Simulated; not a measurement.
The reference is a 24-atom supercell of AlP in the zinc blende structure (space group F-43m, No. 216) at its relaxed geometry.

```
CELL_PARAMETERS angstrom
      0.00000     5.47032     5.47032
      5.47032    -5.47032     5.47032
      5.47032     5.47032     0.00000
ATOMIC_POSITIONS crystal
  P  0.16667 0.08333 0.16667
  P  0.16667 0.08333 0.66667
  P  0.33333 0.41667 0.33333
  P  0.33333 0.41667 0.83333
  P  0.50000 0.75000 0.50000
  P  0.50000 0.75000 0.00000
  P  0.66667 0.08333 0.16667
  P  0.66667 0.08333 0.66667
  P  0.83333 0.41667 0.33333
  P  0.83333 0.41667 0.83333
  P  0.00000 0.75000 0.50000
  P  0.00000 0.75000 0.00000
  Al 0.00000 0.00000 0.00000
  Al 0.00000 0.00000 0.50000
  Al 0.16667 0.33333 0.16667
  Al 0.16667 0.33333 0.66667
  Al 0.33333 0.66667 0.33333
  Al 0.33333 0.66667 0.83333
  Al 0.50000 0.00000 0.00000
  Al 0.50000 0.00000 0.50000
  Al 0.66667 0.33333 0.16667
  Al 0.66667 0.33333 0.66667
  Al 0.83333 0.66667 0.33333
  Al 0.83333 0.66667 0.83333
```

All numbers come from PBEsol, PAW, 420 eV (spin-orbit coupling left out), earlier PAW set.

Now apply this change: a neutral Al on a P site (antisite), atoms relaxed at fixed cell, starting from a slightly rattled geometry.

Tabulated Pauling electronegativity and covalent radius: P 2.19, 1.07 Å; Al 1.61, 1.21 Å.

Question: Predict the new largest displacement of a host atom from its site in the perfect cell.

Answer: The largest displacement of a host atom from its site in the perfect cell amounts to 0.21 Å.

The cell is small, so the values are those of an ordered compound at a high defect concentration; dilute-limit values will differ. A case with no gap was solved on a k-mesh chosen for an insulator, which is coarse for it. Starting moments died away, wholly or in part, for Al on a P site (antisite); another magnetic solution may exist. The defect cell is spin-polarised and ends with 0.6 μB, a fractional moment that hangs on the mesh and smearing.
